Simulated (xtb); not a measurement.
xtb 6.7.1, GFN2-xTB: C[N]([Al]([CH3])[CH3])[Al]([CH3])[CH3], 23 atoms. The geometry is a generated start, not checked to be a minimum at this level.

| Item | Result |
|---|---|
| method | GFN2-xTB |
| --acc | 1 (default) |
| --etemp (K) | 300 (default) |
| detailed input (--input) | none: ANC optimiser, Lindh (1995) Hessian, microcycle=20, maxdispl=1.0, hlow=0.01 (default) |
| basis functions | 59 |
| valence electrons | 46 |

```xyz
23

Al     1.5937    -0.3338    -0.2913
C      2.3016    -2.2046    -0.2837
C      2.6417     1.1666    -1.0981
N      0.0133    -0.0208     0.5540
C      0.1554    -0.0466     2.0350
Al    -1.6593     0.3613    -0.0537
C     -2.7185     1.8177     0.8128
C     -2.3921    -0.7270    -1.5585
H      1.7483    -2.8800     0.3755
H      2.2533    -2.6385    -1.2881
H      3.3537    -2.2482     0.0101
H      2.0665     2.0880    -1.2327
H      3.5205     1.4276    -0.5035
H      3.0215     0.8720    -2.0807
H      1.0149    -0.6609     2.3271
H     -0.7363    -0.4655     2.5117
H      0.3135     0.9527     2.4479
H     -3.7275     1.4781     1.0670
H     -2.8507     2.6710     0.1398
H     -2.2672     2.2086     1.7301
H     -3.3928    -1.1107    -1.3419
H     -2.4899    -0.1214    -2.4641
H     -1.7635    -1.5856    -1.8150
```

The structure is relaxed from this start with --opt LEVEL for the levels crude, sloppy, loose, lax, normal, tight, vtight, extreme, once each. Up to the end of the extreme run atoms move by at most 2.9 Å along an axis.

Choose the cheapest level whose final energy lies within 5 meV of that of extreme.

normal: 120 cycles against 152, ending 1.2 meV above.

```
level    cycles  energy above the extreme run (meV)  gradient norm (eV/Å)
-------  ------  ----------------------------------  --------------------
crude         1                                 130                  0.13
sloppy        1                                 130                  0.13
loose         1                                 130                  0.13
lax           1                                 130                  0.13
normal      120                                 1.2                 0.046
tight       131                                0.30                 0.011
vtight      152                          under 0.01                0.0070
extreme     152                                   —                0.0070
```
